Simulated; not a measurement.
The parent structure is HfN in the rock salt structure (space group Fm-3m, No. 225).

```
CELL_PARAMETERS angstrom
      0.00000     2.26274     2.26274
      2.26274     0.00000     2.26274
      2.26274     2.26274     0.00000
ATOMIC_POSITIONS crystal
  N  0.00000 0.00000 0.00000
  Hf 0.50000 0.50000 0.50000
```

Level of theory: r2SCAN/PAW, spin-orbit coupling left out.

Before the change:

| Quantity | Value |
|---|---|
| Lattice parameter a | 4.525 Å |

It is then changed as follows: full substitution Hf → W; the structure is relaxed again.

Predict the new lattice parameter a.

The lattice parameter a decreases by 0.1927 Å, from 4.525 Å to 4.333 Å.

No phonon test of stability was made. All final runs are without spin polarisation. An odd electron count without spin: WN and HfN.
